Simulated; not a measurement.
Base system: SiO₂ (space group P4_2/nmc, No. 137; a = 2.821 Å, c = 8.603 Å).

It is then changed as follows: the cell is scaled by 1.0303 in all directions, atoms relaxed at fixed cell.

Levels (PAW): PBEsol (420 eV, without spin-orbit coupling); r2SCAN (500 eV, no spin-orbit coupling); HSE06 (420 eV, without spin-orbit coupling).

One geometry, relaxed with PBEsol, under each level:

| level | band gap | lowest conduction level above the VBM at special points | pressure |
|---|---|---|---|
| PBEsol | 4.47 eV | Γ 4.47 eV; Z 5.05 eV; X 7.22 eV; R 7.23 eV | -6.50 GPa |
| r2SCAN | 5.28 eV | Γ 5.28 eV; Z 5.89 eV; X 8.25 eV; R 8.26 eV | -9.15 GPa |
| HSE06 | 6.44 eV | Γ 6.44 eV; Z 7.06 eV; X 9.36 eV | – |

Single-point levels were not relaxed again; they use the geometry named. HSE06 gaps are upper bounds (no full band path). Relaxations keep the symmetry of their start, so a distortion to a lower symmetry or another phase is not found. The base is a generated model structure; SiO2 need not exist in this form.
